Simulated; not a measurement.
Computed with PBE (plane waves to 420 eV, PAW).

Host crystal: rock-salt TiC, a metal or without a clear band gap (PBE).

Electrostatic potential energy of an electron, averaged over planes parallel to the surface, in eV from the Fermi level, for CH3 on the 1x1 (100) surface of rock-salt TiC (cut with top plane C + Ti), one in a 2x2 cell, started at the site 'hollow C-C-Ti-Ti':

```tsv
z (Å)	V (eV)
5.10	4.44
5.38	4.44
5.67	4.44
5.95	4.44
6.23	4.43
6.52	4.43
6.80	4.41
7.08	4.37
7.37	4.29
7.65	4.12
7.93	3.76
8.22	3.00
8.50	1.36
8.78	-2.58
9.07	-9.87
9.35	-15.97
9.63	-16.16
9.92	-11.11
10.20	-5.19
10.48	-1.32
10.77	-1.42
11.05	-5.96
11.33	-13.06
11.62	-17.46
11.90	-15.42
12.18	-8.87
12.47	-3.00
12.75	-0.79
13.03	-3.08
13.32	-8.91
13.60	-15.43
13.88	-17.54
14.17	-13.20
14.45	-6.09
14.73	-1.61
15.02	-1.65
15.30	-5.50
15.58	-11.10
15.87	-16.07
16.15	-16.22
16.43	-10.41
16.72	-3.21
17.00	0.28
17.28	0.76
17.57	0.37
17.85	0.11
18.13	0.98
18.42	2.16
18.70	2.93
18.98	3.23
19.27	3.35
19.55	3.39
19.83	3.41
20.12	3.41
20.40	3.42
20.68	3.42
20.97	3.42
21.25	3.42
21.53	3.42
21.82	3.42
22.10	3.42
22.38	3.42
22.67	3.42
```

Slab: 36 atoms, 6.6 Å thick at the start under the adsorbate (thin: gaps and levels are the slab's own); k 5x5x1, smearing 0.1 eV, dipole-corrected; 16 atoms held, the rest relaxed; held to the start's symmetry, so lower structures may exist; no spin, no spin-orbit, no U, no dispersion correction. At the end it is bonded to C + 2 Ti. In PBE it is, or lies within 0.03 eV of, the lowest of the starts that converged.

**Question.** The surface cell has an area of 37.55 Å². What dipole along the normal does the step between the two vacuum levels imply?

**Answer.** the top vacuum level lies 1.02 eV below the bottom one; p = −ε₀ A ΔV (ε₀ = 0.005526 e/(V·Å)) gives 0.21 e·Å a cell.
